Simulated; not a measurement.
Data:

End structure of the (112) surface of TiAl3 in its 1x1 cell (cut with top plane 3 Al + Ti, bottom plane 3 Al + Ti), outermost plane spacing 2.30 Å in the ideal cut:

```xyz
24
Lattice="5.0961 0.0000 0.0000 0.0000 5.4393 0.0000 0.0000 0.0000 27.5000" Properties=species:S:1:pos:R:3 pbc="T T T"
Al     1.3178     0.0000     7.8757
Al     3.9645     4.0379     7.9945
Al     3.9645     1.4014     7.9945
Ti     1.4645     2.7197     8.0884
Al     2.9237     2.7197    10.3342
Al     0.3560     1.3633    10.2864
Al     0.3560     4.0760    10.2864
Ti     2.8881     0.0000    10.2497
Al     4.3474     0.0000    12.5775
Al     1.8044     4.0784    12.5983
Al     1.8044     1.3609    12.5983
Ti     4.3576     2.7197    12.6313
Al     0.7165     2.7197    14.9225
Al     3.2595     1.3587    14.9017
Al     3.2595     4.0806    14.9017
Ti     0.7062     0.0000    14.8688
Al     2.1402     0.0000    17.1658
Al     4.7079     4.0830    17.2136
Al     4.7079     1.3563    17.2136
Ti     2.1758     2.7197    17.2503
Al     3.7461     2.7197    19.6243
Al     1.0994     1.3182    19.5055
Al     1.0994     4.1211    19.5055
Ti     3.5993     0.0000    19.4116
```

Set-up: 24 atoms, Al18Ti6, 11.5 Å thick at the start; mesh 8x7x1; 0.1 eV smearing; dipole correction on; all atoms relaxed; symmetry of the start imposed; no spin, no spin-orbit, no U.

Question: What is the computed surface energy (mean of both faces) (PBE)?

Answer: 1.51 J/m²

Question: Estimate the work function of the top face that PBE returns for this input.

Answer: 4.14 eV
